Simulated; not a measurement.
# What O vacancy, symmetric start does to SiO2

Base system: a 12-atom supercell of SiO$_{2}$ in the rutile structure (space group P4_2/mnm, No. 136; a = 4.236 Å, c = 2.690 Å) at its relaxed geometry.

The change: a neutral O vacancy, symmetric start, atoms relaxed at fixed cell.

Level of theory: PBE, PAW, cutoff 420 eV, without spin-orbit coupling, earlier PAW set. Settings: 6×6×6 k-points, 0.01 eV Fermi–Dirac smearing.

```tsv
quantity	base	changed	shift
pressure	0.0 GPa	-2.3 GPa	-2.25 GPa
energy gained by relaxation	–	0.09 eV	–
largest displacement of a host atom from its site in the perfect cell	–	0.06 Å	–
mean distance from the defect site to its two nearest Si atoms (the third, at 1.84 Å in the perfect cell, is left out)	1.77 Å	1.72 Å	-0.05 Å
```

Perfect SiO2 is a non-magnetic insulator and was run without spin polarisation. In so small a cell the defect repeats every few ångströms: this is an ordered compound, not a dilute defect. The defect started on the symmetric site and kept its symmetry, so it may sit on a saddle. Seeded moments were not kept for O vacancy. The defect cell is spin-polarised and ends with 0.0 μB.
